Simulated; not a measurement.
**Hypothetical P6_3/mmc SnSe2: two layers a cell, second shifted by a/√3 one way, start P-6m2**

Take SnSe2 in the 2H-MoS2 type structure (space group P6_3/mmc, No. 194; a = 3.795 Å, c = 12.028 Å; a hypothetical phase, not in the database extracts checked; layered, stacked along the Cartesian z axis) as the base.

It is then changed as follows: the layers are restacked (two layers a cell, second shifted by a/√3 one way, start P-6m2; a/√3 is a third of the long diagonal of a hexagonal layer's cell, and shifts in brackets are in units of the in-plane vectors) and relaxed.

Method: r2SCAN+rVV10, PAW, cutoff 500 eV, scalar-relativistic without spin-orbit coupling, earlier PAW set. k-mesh 14×14×4 (Γ-centred); smearing 0.05 eV (Fermi–Dirac).

```tsv
quantity	base	changed	shift
density	6.12 g/cm³	6.08 g/cm³	-0.04 g/cm³
shortest interatomic distance	2.779 Å	2.771 Å	-0.008 Å
energy relative to the base (σ→0) (to 0.01 eV only: unlike meshes or grids)	0.00 eV/atom	0.00 eV/atom	0.00 eV/atom
band gap	zero	zero	–
```

Cost of the whole job for the changed cell (relaxation, final SCF and bands): about 19 core-minutes (a rough figure).

Stability against distortions was not tested. The final runs are not spin-polarised. A zero or small gap of SnSe2 can be the functional's error rather than a property of the material.
